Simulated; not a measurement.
Worked example: self-consistent single point of Fe₃Rh (Fm-3m, 4 atoms in the cell) in the unnamed code.

Method of the run: PBEsol, PAW files made with PBE (plane waves; the unnamed code).

The change in words: lattice scaled by 0.98. Reference geometry:
```
Fe3Rh
1.0
    0.00000     2.95649     2.95649
    2.95649     0.00000     2.95649
    2.95649     2.95649     0.00000
Fe Rh
3 1
Direct
  0.75000   0.75000   0.75000
  0.25000   0.25000   0.25000
  0.00000   0.00000   0.00000
  0.50000   0.50000   0.50000
```
Moments meant for the start (each program seeds them in its own way; μB, in the order of the atoms Fe Fe Fe Rh): 4.0 4.0 4.0 1.0.

Reference input (self-consistent single point, DFT, PBEsol, plane waves, PAW files made with PBE): kpoints.mp_grid.grid = 8 8 8; hamiltonian.xc = pbesol; hamiltonian.pseudopotentials = {kind: paw} (the program's default PAW files); magnetization.spin_polarized = true; scf.occupations.method = gaussian; scf.occupations.width = 0.272 eV. This run's input differs from it in these lines:

```diff
@@ -2,5 +2,5 @@
   lattice:
-    - [0.000000, 2.956486, 2.956486]
-    - [2.956486, 0.000000, 2.956486]
-    - [2.956486, 2.956486, 0.000000]
+    - [0.000000, 2.897356, 2.897356]
+    - [2.897356, 0.000000, 2.897356]
+    - [2.897356, 2.897356, 0.000000]
   atoms:
```

Log, with long lists cut:

```
SCF iter   1: F=—  HF=-19686.521960 eV  |F-HF|=—  |Δ(HF+E_count)|=         —  Δρ=1.37e-1 (↑1.37e-1 ↓8.19e-2)  dr2=6.03e0  dr2_m=4.20e0  M=8.819 μB ∫|m|=8.899 μB  β_m=0.30  ethr=3.10e-3  ⟨swp⟩=5.4  Hψ=8759  notcnv=0  defer=1
Mixer restart at iter 1: flushing history
all-band conjugate gradients solve this SCF's bands
preconditioner: auto → Kerker (q_TF=auto, 2.863 Å⁻¹)
   [... lines left out ...]
SCF iter  13: F=—  HF=-19685.271893 eV  |F-HF|=—  |Δ(HF+E_count)|=   3.54e-8  Δρ=4.99e-6 (↑2.14e-6 ↓4.99e-6)  dr2=2.81e-8  dr2_m=1.45e-9  M=8.884 μB ∫|m|=9.167 μB  β_m=0.86  ethr=3.70e-10  ⟨swp⟩=1.5  Hψ=3124  notcnv=0  defer=256
SCF iter  14: F=-19685.271893 eV  HF=-19685.271893 eV  |F-HF|=4.09e-8  |Δ(HF+E_count)|=   3.03e-9  Δρ=6.88e-6 (↑2.27e-6 ↓6.88e-6)  dr2=4.43e-8  dr2_m=2.68e-9  M=8.884 μB ∫|m|=9.167 μB  ethr=4.33e-11  ⟨swp⟩=7.4  Hψ=11252  notcnv=0
SCF 1 converged in 14 iterations: F = -19685.271893 eV  dr2 = 4.43e-8
Magnetization: 8.8837 μB (36.9419 up, 28.0581 down)
Absolute magnetization: 9.1669 μB (∫|ρ↑−ρ↓|, with the PAW one-centre terms)
Spin contamination: 0.1503 ħ² per cell (⟨S²⟩ above its minimum at these occupations)
Per-site moments (μB) at R_I (Å): [(2.785319535353751, 1.035038358670497), (2.7853195353537537, 1.0350383586704972), (2.5011514250834255, 1.0350383586704972), (0.8686514902517468, 1.035038358670497)]
Free energy (F): -19685.271893 eV
Internal energy: -19685.163239 eV  (E = F + TS)
E sigma→0 (E₀):  -19685.217566 eV
Entropy (-TS):   -0.108654 eV (-27.164 meV/atom)
Fermi energy:    19.296512 eV
--- Forces (eV/Å), atoms counted from 1 ---
  atom   1  Fe     0.00000000    -0.00000000     0.00000000
   [... zero for the other atoms too ...]
--- Stress (GPa, compression-positive) ---
       -0.651702      -0.000000       0.000000
       -0.000000      -0.651702       0.000000
       -0.000000      -0.000000      -0.651702
  P = ⅓ Tr σ = -0.6517 GPa (-6.517 kbar)
  The stress holds the Pulay correction. Without it, at fixed plane waves, as pw.x and ABINIT print it: P = -0.8204 GPa
```

The run converged in 14 iterations. Against the reference run the free energy goes down by 30.0 meV/atom, the pressure goes from -11.40 to -0.65 GPa and the size of the net moment goes from 2.30 to 2.22 μB/atom.

The starting cell comes from a database of computed structures (which also holds hypothetical and non-ambient phases and stackings), without a prior relaxation at this level. Its lattice was rescaled by a random factor within 2.5 % of one. For this run, on top of that: lattice scaled by 0.98. The magnetic order is the one reached from the typed start; others were not searched systematically. The unnamed code's pressure includes its estimate of the finite-basis (Pulay) stress.

Keys are those of the unnamed code.
